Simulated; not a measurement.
Cubic perovskite RbZnF3, treated with PBE0 (plane waves, PAW).

Numerical settings: plane-wave cutoff 460 eV, 6×6×6 k mesh, Fermi–Dirac smearing 0.01 eV, scalar-relativistic PAW data made under PBE.

Pressure at four volumes; x = ln(V/14.113 Å³). One pressure is withheld.

```
V (Å³/atom)        x  P (GPa)
-----------  -------  -------
13.408       -0.0512        ?
13.760       -0.0253     2.22
14.113        0.0000     0.16
14.819        0.0488    -3.18
```

Pass a parabola P(x) through the three rows shown, estimate the bulk modulus and its pressure derivative near zero pressure, and predict the withheld pressure.

Slopes between the rows: (0.16 − (2.22))/(0.0000 − (-0.0253)) = -81.42 and (-3.18 − (0.16))/(0.0488 − (0.0000)) = -68.44 GPa. Their difference over the span 0.0741 is c = 12.98/0.0741 = 175.2 GPa, so P(x) = 2.22 + (-81.42)(x − (-0.0253)) + 175.2 (x − (-0.0253))(x − (0.0000)). At the middle row B = −dP/dx = −[-81.42 + 175.2 × 0.0253] = 77.0 GPa, and B′ = dB/dP = 2c/B = 4.6. At x = -0.0512 the parabola gives 4.56 GPa; the run gives 4.60 GPa. The Birch–Murnaghan fit to the energies at all volumes has B0 = 76.0 GPa and B′ = 4.7.

Note: the relaxation could not lower the start's symmetry, so the cell can be a saddle point above a distorted one.
